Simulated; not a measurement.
SiO2: element substitutions

Take SiO2 (space group R32, No. 155; a cell from a computed database, its experimental status unchecked) as the base.

```
CELL_PARAMETERS angstrom
      3.99729     2.30784     2.62075
     -3.99729     2.30784     2.62075
      0.00000    -4.61568     2.62075
ATOMIC_POSITIONS crystal
  Si 0.71482 0.28518 0.50000
  Si 0.50000 0.71482 0.28518
  Si 0.28518 0.50000 0.71482
  O  0.30897 0.69103 0.50000
  O  0.50000 0.30897 0.69103
  O  0.69103 0.50000 0.30897
  O  0.00000 0.33361 0.66639
  O  0.66639 0.00000 0.33361
  O  0.33361 0.66639 0.00000
```

Each row replaces one element on all its sites; cell and atoms are relaxed.

Method: PBEsol/PAW, no spin-orbit coupling.

```csv
case,lattice parameter a,band gap,c/a ratio
base,7.995 Å,5.65 eV,0.983
Si → P,(withheld),zero,(withheld)
O → S,9.669 Å,1.44 eV,1.014
Si → Ga,10.271 Å,zero,0.567
```

Problem. Complete the table.

Solution. 
- Si → P, lattice parameter a: 6.640 Å
- Si → P, c/a ratio: 1.468

Whether these cells are dynamically stable was not tested. As relaxed here, PO2, SiS2 and GaO2 are hypothetical phases, not in the database extracts checked. The final runs are not spin-polarised. An odd electron count without spin: PO2 and GaO2. PO2 and GaO2 changed shape or symmetry markedly on relaxing and may have left the parent's structure type.
